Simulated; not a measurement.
Consider this model of amorphous carbon (C₆₄).

```yaml
crystal:
  lattice:
    - [8.58978, 0.00000, 0.00000]
    - [0.00000, 8.58978, 0.00000]
    - [0.00000, 0.00000, 8.58978]
  atoms:
    - { symbol: C, position: [0.83834, 0.79691, 0.86228] }
    - { symbol: C, position: [0.95393, 0.21190, 0.80897] }
    - { symbol: C, position: [0.78940, 0.96759, 0.89571] }
    - { symbol: C, position: [0.31880, 0.56060, 0.06425] }
    - { symbol: C, position: [0.70572, 0.46399, 0.23376] }
    - { symbol: C, position: [0.85257, 0.49434, 0.17388] }
    - { symbol: C, position: [0.23039, 0.95872, 0.42891] }
    - { symbol: C, position: [0.18561, 0.29023, 0.91217] }
    - { symbol: C, position: [0.62858, 0.65734, 0.02695] }
    - { symbol: C, position: [0.98131, 0.77322, 0.77765] }
    - { symbol: C, position: [0.87262, 0.07904, 0.78965] }
    - { symbol: C, position: [0.30818, 0.36756, 0.50264] }
    - { symbol: C, position: [0.80972, 0.03227, 0.64162] }
    - { symbol: C, position: [0.79615, 0.98089, 0.06764] }
    - { symbol: C, position: [0.83896, 0.92253, 0.39010] }
    - { symbol: C, position: [0.62622, 0.99287, 0.83691] }
    - { symbol: C, position: [0.39538, 0.35669, 0.24565] }
    - { symbol: C, position: [0.92687, 0.02660, 0.14164] }
    - { symbol: C, position: [0.89535, 0.58745, 0.04692] }
    - { symbol: C, position: [0.88512, 0.92777, 0.55399] }
    - { symbol: C, position: [0.35860, 0.65825, 0.93331] }
    - { symbol: C, position: [0.32075, 0.34098, 0.66532] }
    - { symbol: C, position: [0.66586, 0.95527, 0.16485] }
    - { symbol: C, position: [0.38735, 0.97775, 0.35077] }
    - { symbol: C, position: [0.95823, 0.97975, 0.29697] }
    - { symbol: C, position: [0.53418, 0.84428, 0.82112] }
    - { symbol: C, position: [0.02286, 0.85236, 0.62898] }
    - { symbol: C, position: [0.88950, 0.36450, 0.41073] }
    - { symbol: C, position: [0.31946, 0.24575, 0.99001] }
    - { symbol: C, position: [0.44245, 0.85968, 0.68611] }
    - { symbol: C, position: [0.44264, 0.20476, 0.89050] }
    - { symbol: C, position: [0.04034, 0.13422, 0.08894] }
    - { symbol: C, position: [0.68066, 0.93180, 0.32870] }
    - { symbol: C, position: [0.45262, 0.26200, 0.72787] }
    - { symbol: C, position: [0.59047, 0.30860, 0.47368] }
    - { symbol: C, position: [0.53691, 0.93395, 0.41504] }
    - { symbol: C, position: [0.01884, 0.34903, 0.52146] }
    - { symbol: C, position: [0.72320, 0.36478, 0.38348] }
    - { symbol: C, position: [0.51010, 0.72081, 0.92857] }
    - { symbol: C, position: [0.05387, 0.60494, 0.01203] }
    - { symbol: C, position: [0.53107, 0.03088, 0.10562] }
    - { symbol: C, position: [0.04149, 0.22610, 0.95487] }
    - { symbol: C, position: [0.09212, 0.68400, 0.86559] }
    - { symbol: C, position: [0.03573, 0.30432, 0.68222] }
    - { symbol: C, position: [0.64044, 0.05902, 0.66037] }
    - { symbol: C, position: [0.24718, 0.70969, 0.82046] }
    - { symbol: C, position: [0.58958, 0.54222, 0.14613] }
    - { symbol: C, position: [0.17992, 0.86416, 0.57179] }
    - { symbol: C, position: [0.15742, 0.13625, 0.20414] }
    - { symbol: C, position: [0.78453, 0.68182, 0.97236] }
    - { symbol: C, position: [0.31213, 0.20350, 0.16368] }
    - { symbol: C, position: [0.53325, 0.94768, 0.57836] }
    - { symbol: C, position: [0.16557, 0.54362, 0.12179] }
    - { symbol: C, position: [0.96060, 0.43502, 0.27741] }
    - { symbol: C, position: [0.11805, 0.46468, 0.27416] }
    - { symbol: C, position: [0.29002, 0.79887, 0.68258] }
    - { symbol: C, position: [0.40904, 0.06522, 0.20859] }
    - { symbol: C, position: [0.57618, 0.22401, 0.62607] }
    - { symbol: C, position: [0.18360, 0.33134, 0.75152] }
    - { symbol: C, position: [0.44077, 0.34680, 0.40814] }
    - { symbol: C, position: [0.43495, 0.48800, 0.15574] }
    - { symbol: C, position: [0.16053, 0.40184, 0.43609] }
    - { symbol: C, position: [0.53750, 0.08819, 0.94943] }
    - { symbol: C, position: [0.11914, 0.02866, 0.32838] }
```

All values below come from PBE-D3(BJ), scalar-relativistic without spin-orbit coupling (plane waves to 420 eV, PAW). Neutral PBE cell, which sets geometry, pressure and energy: sampling: a 2×2×2 Γ-centred mesh; Fermi-Dirac width 0.05 eV; no spin polarisation.

Preparation: random packing, a CHGNet melt and quench, and a DFT relaxation. The hot cell started wider than the set density and was brought back towards it in steps. It is the lowest in DFT energy of 2 quenches. It is a model cell: composition and starting density were chosen by hand, and all elements were melted together. The geometry includes D3(BJ) dispersion. A short ab initio anneal came between quench and relaxation. Its density started from a set value of 2.77 and ended at 2.01 g/cm³. Cooling (nominally 250 K/ps over its main leg) ran many orders faster than in experiment, which tends to leave more defects and strain. Values belong to this one cell and scatter from quench to quench. The volume was free in the relaxation, at fixed shape.

**Question.** Give the pressure, the energy against reference phases and the spacing of the highest filled and lowest empty levels.

**Answer.** 
The pressure on a 2×2×2 Γ-centred mesh comes out as 0.10 GPa, the largest force and stress component on that mesh (the relaxation ran on one k-point at (1/4, 1/4, 1/4)) is 0.28 eV/Å and 11.7 GPa and the energy relative to graphite (lowest mix at this level among the phases computed, not always the ambient ones) is 0.446 eV/atom. The gap on a 2×2×2 Γ-centred mesh (PBE) comes out as within the smearing (under twice its width).

**Question.** At PBE and the zone centre, how localised are the states just below and above the Fermi level (participation number: the atoms over which a state spreads)?

**Answer.** The highest filled state is spread over 23.3 atoms' worth, largest on C29, with weights by element (charge in smoothed Voronoi cells) C 1.00. The lowest empty state is spread over 22.2 atoms' worth, largest on C17, with weights by element (charge in smoothed Voronoi cells) C 1.00.

The levels at the Fermi energy are partly filled. A closed spacing in one fast-quenched cell at PBE doesn't show the material to be a metal.

Cut-offs for bonds: C-C 1.76 Å.
